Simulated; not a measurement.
Start from TiN in the rock salt structure (space group Fm-3m, No. 225; relaxed with 0.1 eV smearing).

```
TiN
1.0
    0.00000     2.11696     2.11696
    2.11696     0.00000     2.11696
    2.11696     2.11696     0.00000
N Ti
1 1
Direct
  0.00000   0.00000   0.00000
  0.50000   0.50000   0.50000
```

Cartesian axes are those of the cell as printed.

Computed with an electronic-structure code, r2SCAN, PAW, cutoff 500 eV, no spin-orbit coupling, earlier PAW set.

Now apply this change: a pure shear with ε_xy = ε_yx = 0.0178; the atoms relax in the strained cell.

Task: Predict the stress tensor and what it implies for the stiffness.

Result: Stress of the strained cell less that of the base (GPa, compression positive):
```
    0.2    -6.4     0.0
   -6.4     0.2     0.0
    0.0     0.0    -0.1
```

Then −Δσ/γ with γ = 2ε = 0.0356 gives secant stiffness values (nonlinear terms included at this strain): C66 ≈ 180 GPa.

As a check, the harmonic strain energy −½ V₀ Δσ:ε is 6.7 meV/atom; the computed energy rise is 6.8 meV/atom.

No phonon test of stability was made. The final runs are not spin-polarised.
